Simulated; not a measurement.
The parent structure is Cu3N (space group Pm-3m, No. 221; a = 3.787 Å). Axes: x, y, z lie along the cube axes.

Calculations: plane-wave PAW DFT at the r2SCAN level (unnamed code 500 eV), no spin-orbit coupling.

For the base:

The band gap comes out as 0.23 eV.

One thing is altered: a pure shear with ε_yz = ε_zy = 0.0145; the atoms relax in the strained cell.

Predict the new band gap, energy relative to the base, stress and electron mass.

The band gap shrinks by 0.078 eV (0.23 eV → 0.16 eV); the energy grows by 0.7 meV/atom; the stress (xx, yy, zz, yz, xz, xy; compression positive) comes out as (-0.01, 0.03, 0.03, -0.58, 0.00, 0.00) GPa; the electron mass amounts to 2.2 mₑ along z, 0.14 mₑ across (at M).

Masses are band curvatures over ±0.01 Å⁻¹ around the edge. Whether these cells are dynamically stable was not tested. All final runs are without spin polarisation. A zero or small gap of Cu3N can be the functional's error rather than a property of the material.
